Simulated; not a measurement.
## A15 Cr3Si: cohesive energy by level of theory

No measured value is used here.

| level (code) | value (eV/atom) | cell (Å³/atom) |
|---|---|---|
| LDA | ? | 10.85 |
| PBE | 4.57 | 11.49 |
| PBEsol | ? | 11.13 |
| r²SCAN | 3.94 | 11.24 |
| HSE06 | 2.80 | 11.00 |
| PBE0 | 2.79 | 10.99 |

Q: What belongs in the gaps?

A: 
- LDA, value (eV/atom): 5.91
- PBEsol, value (eV/atom): 5.19

HSE06, PBE0: the run has no spin polarisation, so it can have missed a magnetic state. HSE06: the free atoms have the moments of their ground states, 6 μB for Cr and 2 μB for Si. Each level is taken at its own relaxed cell. Cutoffs and k meshes differ between the levels. The program's density-functional and Hartree–Fock values are scalar-relativistic unless marked +SOC, with PAW data made under PBE.
